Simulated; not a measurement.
The reference is InPd in the CsCl type structure (space group Pm-3m, No. 221; relaxed with 0.1 eV smearing).

```yaml
crystal:
  lattice:
    - [3.30629, 0.00000, 0.00000]
    - [0.00000, 3.30629, 0.00000]
    - [0.00000, 0.00000, 3.30629]
  atoms:
    - { symbol: In, position: [0.50000, 0.50000, 0.50000] }
    - { symbol: Pd, position: [0.00000, 0.00000, 0.00000] }
```

Cartesian axes are those of the cell as printed.

The values are results of Kohn–Sham DFT with the PBE functional, run with PAW and 420 eV plane waves, no spin-orbit coupling, not measurements.

For the base:

The shortest interatomic distance is 5.411 bohr.

It is then changed as follows: biaxial strain −1.00 %, plane normal [001], relaxed out of plane (Cartesian); in-plane vectors clamped, the third vector and the atoms free.

What does the calculation give for the ratio −ε⊥/ε∥, energy relative to the base and shortest interatomic distance after the change?

The ratio −ε⊥/ε∥ is 1.65; the energy increases by 0.7 meV/atom; the shortest interatomic distance decreases by 0.006 bohr to 5.405 bohr.

Stability against distortions was not tested. All final runs are without spin polarisation.
